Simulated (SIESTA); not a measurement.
SIESTA run on Mg2Cu (P1, 6 atoms in the cell): self-consistent single point.

Level of theory: GGA PBEsol, numerical atomic orbitals DZP, PseudoDojo PBEsol standard norm-conserving potentials (rewritten from UPF to PSML) in SIESTA.

The change in words: atoms moved at random. Reference geometry:
```yaml
crystal:
  lattice:
    - [-3.19527, 3.20147, 2.59491]
    - [3.19527, -3.20147, 2.59491]
    - [3.19527, 3.20147, -2.59491]
  atoms:
    - { symbol: Mg, position: [0.66795, 0.83211, 0.50006] }
    - { symbol: Mg, position: [0.33205, 0.16789, 0.49994] }
    - { symbol: Mg, position: [0.83205, 0.33211, 0.16416] }
    - { symbol: Mg, position: [0.16795, 0.66789, 0.83584] }
    - { symbol: Cu, position: [0.75000, 0.75000, 0.00000] }
    - { symbol: Cu, position: [0.25000, 0.25000, 0.00000] }
```

Reference input (self-consistent single point, DFT, GGA PBEsol, numerical atomic orbitals DZP, PseudoDojo PBEsol standard norm-conserving potentials (rewritten from UPF to PSML)): XC.functional = GGA; XC.authors = PBEsol; potentials = PseudoDojo PBEsol standard; PAO.BasisSize = DZP; PAO.EnergyShift = 0.005 Ry; MeshCutoff = 400 Ry; kgrid.MonkhorstPack = 5 5 5; OccupationFunction = FD; ElectronicTemperature = 0.1 eV; MaxSCFIterations = 150; SCF.Mixer.Method = Pulay; SCF.Mixer.Weight = 0.25. This run's input differs from it in these lines:

```diff
@@ -18,8 +18,8 @@
 %block AtomicCoordinatesAndAtomicSpecies
-     2.122362239    1.075373773    2.594915000  1
-     1.072907761    2.126096227    0.000000000  1
-    -1.072907761    2.126096227    2.594915000  1
-     4.268177761    1.075373773   -0.000000000  1
-     0.000000000   -0.000000000    3.892372500  2
-     0.000000000    0.000000000    1.297457500  2
+     2.132130180    1.066374441    2.600719825  1
+     1.052854246    2.175097927    0.010649531  1
+    -1.051419570    2.104655982    2.587205508  1
+     4.272079185    1.132375946   -0.011440980  1
+     0.029453999   -0.056589184    3.882210813  2
+    -0.044558040   -0.018975113    1.310320494  2
 %endblock AtomicCoordinatesAndAtomicSpecies
```

The program printed (abridged):

```
        iscf     Eharris(eV)        E_KS(eV)     FreeEng(eV)     dDmax    Ef(eV) dHmax(eV)
   scf:    1   -16146.295387   -16568.187787   -16568.456808  4.889992 -0.324779 71.505601
   scf:    2   -16611.421043   -16736.961058   -16737.025812  4.353654 -3.739874 30.050872
   scf:    3   -16767.564031   -16753.725842   -16753.774258  0.376208 -3.454503 16.515286
   scf:    4   -16667.338191   -16735.917900   -16736.033913  1.768037 -2.411644 26.939325
   scf:    5   -16760.136388   -16761.675274   -16761.734289  1.347541 -3.278069  3.692982
   [... 8 lines left out ...]
   scf:   14   -16762.115002   -16762.115029   -16762.173475  0.002302 -3.244190  0.012344
   scf:   15   -16762.115035   -16762.115032   -16762.173478  0.000151 -3.244310  0.008188
   scf:   16   -16762.115036   -16762.115035   -16762.173480  0.000360 -3.244488  0.001694
   scf:   17   -16762.115034   -16762.115035   -16762.173480  0.000098 -3.244445  0.000979
SCF Convergence by DM+H criterion
max |DM_out - DM_in|         :     0.0000979124
max |H_out - H_in|      (eV) :     0.0009787182
SCF cycle converged after 17 iterations

Using DM_out to compute the final energy and forces

siesta: E_KS(eV) =           -16762.1150

siesta: E_KS - E_eggbox =    -16762.1150

siesta: Atomic forces (eV/Ang):
     1   -0.183990    0.088679   -0.044512
     2    0.021854   -0.366599   -0.021697
     3   -0.022350    0.151492    0.093529
     4    0.090136   -0.361397   -0.024145
     5   -0.179471    0.373169    0.185291
     6    0.264861    0.126593   -0.194802
   Tot   -0.008959    0.011936   -0.006337
   Max    0.373169
   Res    0.194433    sqrt( Sum f_i^2 / 3N )
   Max    0.373169    constrained

   [... lines left out ...]
siesta: FreeEng =    -16762.173480
siesta: Cell volume =        106.179366 Ang**3
siesta:          18.46247226         19.45047421  kBar
   [... lines left out ...]
              0.409   1.859   1.865   1.796   1.862   1.861   0.061   0.068

              0.094   0.070   0.069

mulliken: Qtot =       78.000

Mulliken Atomic Populations:
Atom #   charge [q] valence [e]  Species
     1     0.267633    9.732367  Mg
     2     0.269123    9.730877  Mg
     3     0.252952    9.747048  Mg
     4     0.248843    9.751157  Mg
     5    -0.518555   19.518555  Cu
     6    -0.519997   19.519997  Cu
 Total     0.000000
```

The run converged in 17 iterations. Against the reference run the free energy rises by 7.8 meV/atom, the pressure goes from 1.74 to 1.85 GPa and the largest force goes from 0.012 to 0.454 eV/Å.

The starting cell comes from a database of computed structures (which also holds hypothetical and non-ambient phases and stackings), without a prior relaxation at this level. For this run, on top of that: atoms moved at random. Spin polarisation is off. Values carry the incompleteness of an atom-centred basis.

Cost on one core of a shared machine: roughly 50 s.
